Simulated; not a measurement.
Start from BeS in the zinc blende structure (space group F-43m, No. 216; a = 4.838 Å). Axes: x, y, z lie along the cube axes.

Calculations: unnamed code, PBEsol, PAW, cutoff 420 eV, no spin-orbit coupling.

Strains are applied to the cell and any free atomic positions relax; under biaxial strain the out-of-plane vector relaxes too.

One change was made to it. Results:

The volume per atom goes up by 0.38 Å³ to 14.54 Å³; the band gap decreases by 0.06 eV (2.91 eV → 2.85 eV).

Which of these changes matches the shifts?
A. biaxial strain −1.67 %, plane normal [111], relaxed out of plane
B. biaxial strain +0.83 %, plane normal [111], relaxed out of plane
C. biaxial strain +1.67 %, plane normal [111], relaxed out of plane

C, biaxial strain +1.67 %, plane normal [111], relaxed out of plane. For comparison, the volume per atom in the other runs: biaxial strain −1.67 %, plane normal [111], relaxed out of plane gives 13.78 Å³; biaxial strain +0.83 %, plane normal [111], relaxed out of plane gives 14.34 Å³.

Stability against distortions was not tested.
